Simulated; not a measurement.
For fluorite CoSi2, PBE-D4 (PAW) gives:

| Property | Result |
|---|---|
| lattice parameter a | 5.307 Å |
| bulk modulus | 195 GPa |
| enthalpy of formation | -0.569 eV/atom |

What does r²SCAN+rVV10 (PAW) give for the same quantities?


- lattice constant a: 5.307 Å (stays essentially unchanged)
- bulk modulus: 200 GPa (rises by 2.6 %)
- formation enthalpy: -0.426 eV/atom (moves by +0.143 eV/atom)

For comparison: lattice constant a 5.365 Å (measured, room temperature, no zero-point or thermal correction; as tabulated in Hegde and Bowen (2014), arXiv:1405.1317); formation enthalpy -0.362 ± 0.01 eV/atom (measured, 298 K, copied from a table, unchecked, not corrected to a static lattice; as tabulated in Wang et al. (2021), doi:10.1038/s41598-021-94550-5).

Changes are worked out from the printed values.

Unless a cell is named, each level is at its own relaxed cell (PBE-D4 12.46, r²SCAN+rVV10 12.46 Å³/atom).

The crystal itself was run without spin with PBE-D4, r²SCAN+rVV10; a magnetic state was not tried in these runs.

The program's density-functional and Hartree–Fock values are scalar-relativistic unless marked +SOC, with PAW data made under PBE.
